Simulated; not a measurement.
Starting structure for Li on the 1x1 (110) surface of bcc W, one in a 2x2 cell, started at the site 'bridge W-W (span 3.2 Å)'.

```yaml
crystal:
  lattice:
    - [5.51535, 0.00000, 0.00000]
    - [-1.83845, 5.19992, 0.00000]
    - [0.00000, 0.00000, 26.00000]
  atoms:
    - { symbol: W, position: [0.25000, 0.25000, 0.37289] }
    - { symbol: W, position: [0.25000, 0.75000, 0.37289] }
    - { symbol: W, position: [0.75000, 0.25000, 0.37289] }
    - { symbol: W, position: [0.75000, 0.75000, 0.37289] }
    - { symbol: W, position: [0.00000, 0.00000, 0.45653] }
    - { symbol: W, position: [0.00000, 0.50000, 0.45653] }
    - { symbol: W, position: [0.50000, 0.00000, 0.45653] }
    - { symbol: W, position: [0.50000, 0.50000, 0.45653] }
    - { symbol: W, position: [0.25000, 0.25000, 0.54347] }
    - { symbol: W, position: [0.25000, 0.75000, 0.54347] }
    - { symbol: W, position: [0.75000, 0.25000, 0.54347] }
    - { symbol: W, position: [0.75000, 0.75000, 0.54347] }
    - { symbol: W, position: [0.00000, 0.00000, 0.62711] }
    - { symbol: W, position: [0.00000, 0.50000, 0.62711] }
    - { symbol: W, position: [0.50000, 0.00000, 0.62711] }
    - { symbol: W, position: [0.50000, 0.50000, 0.62711] }
    - { symbol: Li, position: [0.25000, 0.25000, 0.72403] }
```

Level of theory: PBE (plane waves to 420 eV, PAW).

Model: 17-atom slab, 6.6 Å thick at the start under the adsorbate (thin: gaps and levels are the slab's own), 6x6x1 mesh, Fermi-Dirac 0.1 eV, dipole correction, 8 atoms held, the rest relaxed; start symmetry kept, larger cells not searched; no spin, no spin-orbit, no U, no dispersion correction. Held atoms (counted from 1): 1, 2, 3, 4, 5, 6, 7, 8.

Which atoms move most when this structure relaxes, how far, and what energy is gained?

the energy falls by 0.11 eV. At the end it is bonded to 4 W. In PBE it is, or lies within 0.03 eV of, the lowest of the starts that converged. Moves over a fifth of the largest (Å, atoms counted from 1):

```
atom    Δx    Δy     Δz
----  ----  ----  -----
Li17  0.00  0.00  -0.24
```

Path of the relaxation:

```csv
step,E − E_final (eV),largest force component (eV/Å)
1,0.106,0.600
2,0.045,0.746
3,0.001,0.061
4,0.000,0.021
```
